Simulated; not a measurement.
Amorphous Si30N40, 70 atoms at 3.07 g/cm³, one PBE-relaxed geometry, zone centre. Methods: PBE, scalar-relativistic without spin-orbit coupling; r2SCAN, scalar-relativistic without spin-orbit coupling. Plane waves to 420 eV (r2SCAN 500 eV). At PBE the levels at the filled edge of the gap are localised (band-tail or defect states), and the nearest spread-out levels lie 2.9 eV apart at the zone centre. The higher rungs were started with moments on some atoms, which died out.

It comes from a melt-quench run on a machine-learned potential (CHGNet), relaxed afterwards by DFT. N atoms were pushed apart under 1.9 Å during the dynamics, to hinder bonds among them. The hot cell started wider than the set density and was brought back towards it in steps. It is the lowest in DFT energy of 2 quenches. It is a model cell: composition and starting density were chosen by hand, and all elements were melted together. No dispersion term was used. Its density started from a set value of 3.08 and ended at 3.07 g/cm³. The quench (nominally 300 K/ps over its main leg) was far faster than any real one, so the model tends to hold more defects than a real film. Values belong to this one cell and scatter from quench to quench. The volume was free in the relaxation, at fixed shape. Stress components on the final sampling reach 6.1 GPa. On a 2×2×2 Γ-centred mesh force components of up to 0.12 eV/Å stay, since the relaxation ran on the zone centre alone. Cycles of charging lowered its energy after that relaxation.

The relaxation ran on the zone centre alone. At PBE the level gap is 2.16 eV on a 2×2×2 Γ-centred mesh, and the spacing at the zone centre alone 2.18 eV.

What zone-centre spacing does r2SCAN give, roughly?

2.60 eV (+0.42 eV against PBE).

The highest filled and the lowest empty state spread over these numbers of atoms (participation numbers): PBE: 7.1 and 25.6; r2SCAN: 7.0 and 25.6.
